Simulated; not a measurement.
```
CELL_PARAMETERS angstrom
      5.06411     0.00000     0.00000
      0.00000     5.06411     0.00000
      0.00000     0.00000     5.06411
ATOMIC_POSITIONS crystal
  La 0.50000 0.50000 0.00000
  La 0.00000 0.50000 0.50000
  La 0.50000 0.00000 0.50000
  In 0.00000 0.00000 0.00000
  N  0.50000 0.50000 0.50000
```

Calculation: PBEsol, DFPT electron-phonon coupling, linearised Boltzmann equation (plane waves, PAW, scalar-relativistic). Cell: relaxed with this functional, without spin-orbit coupling.

Predict the intrinsic resistivity at 300 K.

33 μΩ·cm.

A metal at this level (no band gap). Only scattering by harmonic phonons is included (no impurities, grain boundaries, electron-electron scattering or thermal expansion). Spin-orbit coupling is left out. Halving the electron mesh (16x16x16) moves the resistivity by up to 1 % at 300 K. Smearing 0.20 eV; phonons on a 3x3x3 q mesh, which this run doesn't test.

Formula and space group known from diffraction (Crystallography Open Database), not checked to be the room-temperature form: La3InN (Pm-3m).
